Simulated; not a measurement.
Start from NiO in the rock salt structure (space group Fm-3m, No. 225; a = 4.2042 Å; ferromagnetic).

Level of theory: PBEsol+U (U_eff on d states: Ni 6.20 eV) (PAW; 420 eV plane waves; no spin-orbit coupling).

For the base:

The band gap is 1.93 eV and the magnetic state comes out as ferromagnetic. The largest site moment is 1.72 μB. The volume per atom is 9.29 Å³.

Perturbation: the moments start antiparallel in the pattern ↑↓ in a 4-atom cell (cell doubled with q = (0, 1/2, 1/2) in the reciprocal basis of the base), and the cell is relaxed again.

Starting cell:

```
CELL_PARAMETERS angstrom
      0.00000    -2.10209    -2.10209
      0.00000    -2.10209     2.10209
     -4.20418     0.00000     0.00000
ATOMIC_POSITIONS crystal
  O  0.00000 0.00000 0.00000
  O  0.50000 0.50000 0.50000
  Ni 0.00000 0.00000 0.50000
  Ni 0.50000 0.50000 0.00000
```

Signs of the starting moments, in the order of the atoms: 0 0 + −.

### Question
Predict the new band gap, magnetic state, largest site moment, energy relative to the base and volume per atom.

### Answer
The band gap rises by 0.077 eV to 2.00 eV; the magnetic state becomes antiferromagnetic (moments cancel) (base: ferromagnetic); the largest site moment remains 1.72 μB; the energy rises by 6 meV/atom; the volume per atom stays essentially unchanged (9.30 Å³ against 9.29 Å³ for the base).

Other magnetic orders, which the real material may have, were not ruled out. No phonon test of stability was made. The ferromagnetic base's gap joins edges of opposite spin (a spin-flip gap). Real NiO is an antiferromagnetic insulator at low temperature, but its moments alternate between (111) planes. The order run here alternates between (001)-type planes instead, so its higher energy doesn't make ferromagnetism the ground state. The U values are a database's picks, fitted on other projectors than the ortho-atomic ones used here.
